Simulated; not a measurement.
Start of a relaxation of hcp Ti (0 0 1) on beta Ga2O3 (-2 0 1) (film strained to the substrate, faces as cut), prepared with a machine-learned potential:

```xyz
40
Lattice="3.0834 0.0000 0.0102 1.5417 7.4829 -0.0239 0.3345 -0.0908 21.7751" Properties=species:S:1:pos:R:3 pbc="T T T"
Ga     3.2834     0.4341     1.8377
Ga     1.6687     3.2941     1.9171
Ga     3.1928     5.6857     3.7224
Ga     3.1461     2.1628     4.7690
Ga     1.5938     4.5492     6.6305
Ga     3.1343     7.3357     6.6341
Ga     3.1289     2.2436     8.5236
Ga     1.5846     6.2313     9.5395
Ga     1.5816     1.1010    11.4056
Ga     3.1212     3.9851    11.3916
O      3.2612     7.3160     2.8283
O      3.1792     3.9239     0.7528
O      1.4759     1.4931     0.6261
O      3.1954     2.2868     2.8697
O      1.4681     6.5718     0.3418
O      1.6529     4.8688     3.0611
O      3.1310     3.8926     7.6674
O      3.1394     0.5210     5.6445
O      3.1472     5.5473     5.6095
O      1.5925     6.3456     7.6584
O      1.6028     3.0431     5.3510
O      1.5892     1.3375     7.9760
O      3.1304     0.4692    12.6324
O      1.5827     4.5750    10.4021
O      3.1238     2.1013    10.4452
O      1.5883     2.7286    12.8785
O      3.1240     7.0082    10.2541
O      3.1224     5.1950    12.9137
Ti     1.5846     4.5775    14.1360
Ti     3.1258     6.9514    13.9168
Ti     3.1248     2.0299    14.0149
Ti     3.1166     5.2759    16.3367
Ti     3.1004     0.2630    16.2358
Ti     1.5730     2.7950    16.3983
Ti     1.5585     4.5693    18.8456
Ti     3.0426     6.9977    18.6381
Ti     3.0672     2.0608    18.6944
Ti     3.1389     5.3399    21.2225
Ti     2.7715     0.3874    20.8287
Ti     1.3367     2.7778    20.9237
```

Level of theory: PBE (plane waves to 420 eV, PAW). Scalar-relativistic, without spin–orbit coupling; the runs are not spin-polarised. Its k-point mesh 9×4×1, Fermi–Dirac width 0.05 eV.

Held fixed: cell quantities a, b, gamma; free forces relaxed under 0.04 eV/Å.

Question: What does it relax into, and how much energy is released?

Answer: The energy falls by 1.299 eV, and the end has space group P1.

```xyz
40
Lattice="3.0834 -0.0003 -0.0158 1.5416 7.4817 -0.1369 0.1514 -0.3822 21.6540" Properties=species:S:1:pos:R:3 pbc="T T T"
Ga     3.0104     0.2728     1.9250
Ga     1.4483     3.0921     1.7990
Ga     3.0033     5.4865     3.5769
Ga     3.0077     2.0177     4.7185
Ga     1.4775     4.4268     6.5367
Ga     3.0195     7.1859     6.4640
Ga     3.0291     2.1114     8.3948
Ga     1.4940     6.1236     9.4299
Ga     1.5034     1.0534    11.3323
Ga     3.0446     3.8405    11.2305
O      3.0098     7.1979     2.7969
O      2.9619     3.8018     0.5263
O      1.4155     1.4099     0.5359
O      2.9951     2.1250     2.7599
O      1.4218     6.5120     0.3404
O      1.4574     4.6601     2.9226
O      3.0244     3.7623     7.5498
O      3.0142     0.3650     5.5612
O      3.0131     5.3963     5.4603
O      1.4834     6.2146     7.5401
O      1.4688     2.9298     5.2265
O      1.4847     1.2074     7.8887
O      3.0521     0.3726    12.5261
O      1.4979     4.4339    10.2364
O      3.0395     2.0183    10.3255
O      1.5098     2.7129    12.5235
O      3.0390     6.9627    10.0633
O      3.0518     5.0253    12.7381
Ti     1.5168     4.3929    13.9996
Ti     3.0561     6.8238    13.7877
Ti     3.0587     1.8803    13.9805
Ti     3.0711     5.0542    16.2498
Ti     3.0673     0.0310    16.1911
Ti     1.5274     2.5885    16.2169
Ti     1.5481     4.4832    18.6311
Ti     3.0835     6.9327    18.4722
Ti     3.0834     1.9547    18.5371
Ti     3.1032     5.2009    20.9203
Ti     3.0966     0.2048    20.7765
Ti     1.5534     2.6677    20.7550
```
